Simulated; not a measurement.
Monolayer 1T ZrS2 under -4 % biaxial strain

The numbers are results of HSE06, at the PBE geometry (plane waves to 420 eV, PAW), not measurements.

Set-up: 3 atoms; mesh 6x6x1; 0.025 eV smearing; dipole correction on; single point; on the structure that PBE left under its start's symmetry; no spin, no spin-orbit, no U.

```yaml
gap_of_the_slab_on_its_k_mesh: 1.43 eV
highest_filled_level_below_the_top_vacuum_level: 6.76 eV
cost: around 100 core-seconds (rough)
```
